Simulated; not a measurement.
Reference: MgS (Fm-3m), PBEsol with spin-orbit coupling, rigid bands (plane waves, PAW); axes and stresses refer to this cell.

```
MgS
1.0
    0.00000     2.59094     2.59094
    2.59094     0.00000     2.59094
    2.59094     2.59094     0.00000
Mg S
1 1
Direct
  0.00000   0.00000   0.00000
  0.50000   0.50000   0.50000
```

The band gap is 2.70 eV. The Seebeck coefficient, p-type 1e19 cm⁻³ is 434 μV/K and the Seebeck coefficient, n-type 1e19 cm⁻³ is -261 μV/K.

```tsv
Change	band gap	Seebeck coefficient, p-type 1e19 cm⁻³	Seebeck coefficient, n-type 1e19 cm⁻³
biaxial stress xx = yy = -1 GPa (compression positive)	2.63 eV	430 μV/K	-242 μV/K
biaxial stress xx = yy = -2 GPa (compression positive)	2.57 eV	411 μV/K	-203 μV/K
functional PBE, cell relaxed with it	[?]	[?]	-262 μV/K
hydrostatic pressure 5 GPa	2.81 eV	422 μV/K	[?]
uniaxial stress along [110] of -2 GPa (compression positive)	2.55 eV	351 μV/K	-229 μV/K
uniaxial stress along [110] of 2 GPa (compression positive)	[?]	383 μV/K	-255 μV/K
```

Complete the blanks.


- functional PBE, cell relaxed with it, band gap: 2.73 eV
- functional PBE, cell relaxed with it, Seebeck coefficient, p-type 1e19 cm⁻³: 442 μV/K
- hydrostatic pressure 5 GPa, Seebeck coefficient, n-type 1e19 cm⁻³: -262 μV/K
- uniaxial stress along [110] of 2 GPa (compression positive), band gap: 2.64 eV

Seebeck coefficients are averages over the three axes (under uniaxial or biaxial stress they differ by direction), for the stated density at 300 K, with one relaxation time for all states and whether or not that doping can be reached. Stresses and pressures are the targets of the relaxation.  The structure type is held under load, also where the real crystal would transform.
